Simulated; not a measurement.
# ZnInGaO$_{4}$ (space group R3m, No. 160)

This is an ordered model of ZnInGaO4, with Ga and Zn in separate layers; in the real crystal they share their sites at random. The model has the trigonal space group R3m, hexagonal axes (No. 160), Pearson symbol hR7. Lattice parameters: a = b = 3.311 Å, c = 25.762 Å, α = β = 90.00°, γ = 120.00°. In on 3a has 6 O at 2.187–2.192 Å (octahedral). Ga on 3a is surrounded by 5 O at 1.912–1.968 Å (trigonal bipyramidal). Zn on 3a has 4 O at 1.970–1.993 Å and 1 O at 2.517 Å. O1 on 3a has 1 Ga at 1.968 Å and 3 Zn at 1.993 Å (tetrahedral). O2 on 3a has 3 Ga at 1.912 Å and 1 Zn at 2.517 Å. O3 on 3a is surrounded by 1 Ga at 1.951 Å and 3 In at 2.192 Å (tetrahedral). O4 on 3a is surrounded by 1 Zn at 1.970 Å and 3 In at 2.187 Å (tetrahedral). (Neighbours: up to the widest gap in distance over summed covalent radii, below 1.35, at either atom; cation-cation and far metal-metal contacts left out.)
(The calculation used a cell of 7 atoms; values per cell refer to that cell.)

Method: plane-wave PAW DFT at the r2SCAN level (unnamed code 500 eV), no SOC, earlier PAW set. Settings: 12×12×12 k-points, 0.05 eV Fermi–Dirac smearing.

* **Volume per atom**: 11.65 Å³
* **Density**: 6.39 g/cm³
* **Band gap**: 1.77 eV, direct at Γ
* **Electron mass**: 0.22 mₑ
* **Lowest conduction-band minima above the VBM**: Γ 1.77 eV
* **Total energy**: -2143.558 eV/atom (σ→0; compares only within this code and set-up)

Effective masses come from finite differences of ±0.01 Å⁻¹. Whether these cells are dynamically stable was not tested.
